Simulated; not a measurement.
A self-consistent single point of a (110) slab of PbI2 (cut from a parent of space group no. 164; 15 atoms in the cell) with the unnamed code.

Computed with PBE, PAW files (plane waves; the unnamed code).

```
PbI2
1.0
    7.36588     0.00000     0.00000
    0.00000     8.10925     0.00000
    0.00000     0.00000    21.22540
Pb I
5 10
Direct
  0.00000   0.75000   0.28268
  0.00000   0.25000   0.39134
  0.00000   0.75000   0.50000
  0.00000   0.25000   0.60866
  0.00000   0.75000   0.71732
  0.25905   0.41667   0.28268
  0.74095   0.08333   0.28268
  0.25905   0.91667   0.39134
  0.74095   0.58333   0.39134
  0.25905   0.41667   0.50000
  0.74095   0.08333   0.50000
  0.25905   0.91667   0.60866
  0.74095   0.58333   0.60866
  0.25905   0.41667   0.71732
  0.74095   0.08333   0.71732
```

Reference input (self-consistent single point, DFT, PBE, plane waves, PAW files): basis.ecutwfc = 420 eV; kpoints.mp_grid.grid = 3 3 1; hamiltonian.xc = pbe; hamiltonian.pseudopotentials = {kind: paw} (the program's default PAW files); scf.occupations.method = cold; scf.occupations.width = 0.1 eV. This run's input differs from it in these lines:

Unnamed-code input:
```diff
@@ -23,3 +23,3 @@
 basis:
-  ecutwfc: 420.0
+  ecutwfc: 295.0
 kpoints:
```

The program printed (abridged):

```
SCF iter   1: F=—  HF=-134684.119373 eV  |F-HF|=—  |Δ(HF+E_count)|=         —  Δρ=1.26e-2  dr2=7.97e0  ethr=3.10e-3  ⟨swp⟩=10.0  Hψ=3451  notcnv=0  defer=4
all-band conjugate gradients solve this SCF's bands
preconditioner: auto → Resta (q_TF=auto, 2.067 Å⁻¹)
SCF iter   2: F=—  HF=-134681.924288 eV  |F-HF|=—  |Δ(HF+E_count)|=    2.20e0  S|Δr|=    0.00e0  Δρ=5.40e-3  dr2=6.18e-1  ethr=3.10e-3  ⟨swp⟩=3.0  Hψ=1045  notcnv=0  defer=100
   [... lines left out ...]
SCF iter   7: F=—  HF=-134681.855428 eV  |F-HF|=—  |Δ(HF+E_count)|=   1.41e-4  S|Δr|=    0.00e0  Δρ=2.94e-5  dr2=1.22e-5  ethr=1.50e-7  ⟨swp⟩=2.0  Hψ=821  notcnv=0  defer=100
SCF iter   8: F=—  HF=-134681.855468 eV  |F-HF|=—  |Δ(HF+E_count)|=   3.99e-5  S|Δr|=    0.00e0  Δρ=6.73e-6  dr2=8.62e-7  ethr=5.10e-9  ⟨swp⟩=2.4  Hψ=1211  notcnv=0  defer=100
SCF iter   9: F=-134681.855468 eV  HF=-134681.855468 eV  |F-HF|=5.55e-8  |Δ(HF+E_count)|=   5.36e-7  S|Δr|=    0.00e0  Δρ=1.88e-6  dr2=6.64e-8  ethr=4.17e-11  ⟨swp⟩=17.0  Hψ=4736  notcnv=0
SCF 1 converged in 9 iterations: F = -134681.855468 eV  dr2 = 6.64e-8
Stability not checked (fill_not_monotonic)
Free energy (F): -134681.855468 eV
Internal energy: -134681.855468 eV  (E = F + TS)
E sigma→0 (E₀):  -134681.855468 eV
Fermi energy:    0.729795 eV
--- Forces (eV/Å), atoms counted from 1 ---
  atom   1  Pb     0.00000000     0.00000000     0.79554044
  atom   2  Pb     0.00000000    -0.00000000    -0.46887462
  atom   3  Pb     0.00000000    -0.00000000     0.00000000
  atom   4  Pb     0.00000000     0.00000000     0.46887462
  atom   5  Pb     0.00000000    -0.00000000    -0.79554044
   [... lines left out ...]
  atom  15  I      0.38806554    -0.28360112    -0.10806203
--- Stress (GPa, compression-positive) ---
       -0.601358       0.093093       0.000000
        0.093093      -0.703461      -0.000000
        0.000000      -0.000000      -0.510728
  P = ⅓ Tr σ = -0.6052 GPa (-6.052 kbar)
  The stress holds the Pulay correction. Without it, at fixed plane waves, as pw.x and ABINIT print it: P = -1.8441 GPa
```

The run converged in 9 iterations. Against the reference run the free energy rises by 60.2 meV/atom, the largest force hardly changes (0.790 to 0.796 eV/Å) and the gap on the mesh hardly changes (2.203 to 2.206 eV).

The starting cell comes from a database of computed structures (which also holds hypothetical and non-ambient phases and stackings), without a prior relaxation at this level. The slab is cut from that crystal, and its faces are unrelaxed. Its lattice was rescaled in the plane by a random factor within 2.5 % of one. Spin-orbit coupling is off. Spin polarisation is off, though cut faces can carry moments; a gap of a slab can lie between surface states. The cutoff lies below the one recommended for these files.

Cost on one core of a shared machine: roughly 40 s.
